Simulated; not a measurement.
## Response to strain in PtS2

Consider PtS2 in the CdI2 type structure (space group P-3m1, No. 164; layered; relaxed with 0.1 eV smearing).

```
CELL_PARAMETERS angstrom
      3.55953     0.00000     0.00000
     -1.77976     3.08264     0.00000
      0.00000     0.00000     4.38247
ATOMIC_POSITIONS crystal
  Pt 0.00000 0.00000 0.00000
  S  0.33333 0.66667 0.27136
  S  0.66667 0.33333 0.72864
```

Cartesian axes are those of the cell as printed.

At this level the layers collapse towards each other: c relaxed from 5.04 to 4.38 Å and the bands overlap, whereas real PtS2 is a semiconductor with a clearly longer c. The response along z below is that of the collapsed, metallic cell.

The strain is applied along z with the in-plane cell held fixed, and any free atomic positions relax.

The values are results of PBEsol-D3(BJ), PAW, 420 eV (no spin-orbit coupling), not measurements.

Notes on the quantities. energy relative to the base: free energy F.

```csv
uniaxial strain ε_zz (%),energy relative to the base (meV/atom)
0,0.0
0.5,0.1
1,0.4
1.5,?
2,1.5
2.5,2.3
3,3.3
```

Question: Fit ΔE = Aε² + Bε³ (ε in %) to the rows shown and predict the withheld row.

Answer: Least squares on the printed values gives A = 0.392 and B = -0.0086 meV/atom (largest residual 0.0 meV/atom); this predicts 0.9 meV/atom, and the run gives 0.9 meV/atom, in agreement.

Whether these cells are dynamically stable was not tested. The final runs are not spin-polarised.
